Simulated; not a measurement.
Point defect Zn on the In site (Zn_In) in zinc-blende InP

Computed with PBE, PAW (plane waves to 420 eV). A 2×2×2 supercell of 64 sites was used; the energies come from a 2×2×2 shifted sampling of its zone. Site at the start: the In site. Charged cells carry a point-charge image correction with potential alignment at far atoms. Dielectric constants: PBE linear response of the host. Host gap at this level: 0.44 eV. Finite-size and sampling errors can reach tenths of an eV here. PBE underestimates the host's gap, which shifts levels and can delocalise carriers. Spin–orbit coupling is left out, which matters for these heavy elements. Each state is the lowest found from its start.

Formation energies E_f are given with the Fermi level at the valence-band maximum. Chemical conditions: P-rich (Δμ(In) = -0.49 eV, Δμ(Zn) = -0.83 eV, bounded by ZnP2 (P4_32_12); only phases computed here count, gases as isolated molecules at 0 K). Reference phases: In: tetragonal indium, Zn: hcp Zn.

Charges from +1 to −1 were run; one beyond them could lie lower near a band edge.

```tsv
charge	moment (μB)	largest move off a lattice site (Å)	image correction with alignment (eV)	E_f, P-rich (eV)
+1*	not spin-polarised	0.15	–	–
0*	quenched	0.15	–	–
−1	not spin-polarised	0.15	0.19	1.06
```

* At this level the carrier isn't localised at the defect: at charge +1 holes occupy the valence band; at charge 0 holes occupy the valence band. Such a state is shallow or no state of the defect, and this cell gives it no level.

Starting moments that weren't kept: charge 0 began with 1 μB and ended with 0.0.
